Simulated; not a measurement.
This concerns the formation energy of BaZrO3 (cubic perovskite, Pm-3m) from the elements. Reaction: Zr (hcp) + Ba (bcc) + 3/2 O2 (gas) → BaZrO3 (cubic perovskite). The sign is products less reactants. The value is per atom of the solid.

BaZrO3 (cubic perovskite, Pm-3m), 5 atoms in the cell. Conventional cell: a = b = c = 4.227 Å, α = β = γ = 90.00°.

The program with PAW potentials; structures come from PBE-D3(BJ) relaxations, nuclei static, no net charge. The program runs with its default PAW set. Other levels take these structures. HSE06 runs on coarser k-point meshes, mended by the PBE difference between the two meshes. Some cells are metallic or hold partly filled levels, where a hybrid on a coarse mesh is less sure. The lattices are those relaxed with PBE-D3(BJ), so at other levels the solids can be strained, which adds to the spread. A dispersion term (D3(BJ), or D4 for r2SCAN) was computed beside these levels and is taken off wherever the name lacks it. The runs are scalar-relativistic, without spin-orbit coupling.

Measured enthalpy at 298 K, from tabulated formation enthalpies: -3.69 eV/atom (as tabulated in Friedrich and co-workers, 2018, arXiv:1811.08952). It holds thermal and zero-point parts that the computed values lack, which would shift all levels alike, taken here as about 0.04 eV/atom at most.

Problem. How far does each level (PBE, LDA, PBEsol, RPBE, r2SCAN, HSE06) fall from the measured value, and which comes closest?

Solution. 
| Method | computed (eV/atom) | computed less measured |
|---|---|---|
| LDA | -3.65 | 0.04 |
| r2SCAN | -3.60 | 0.09 |
| HSE06 | -3.43 | 0.26 |
| PBEsol | -3.38 | 0.31 |
| PBE | -3.28 | 0.41 |
| RPBE | -3.10 | 0.59 |

LDA comes closest here; RPBE misses by 0.59 eV/atom.
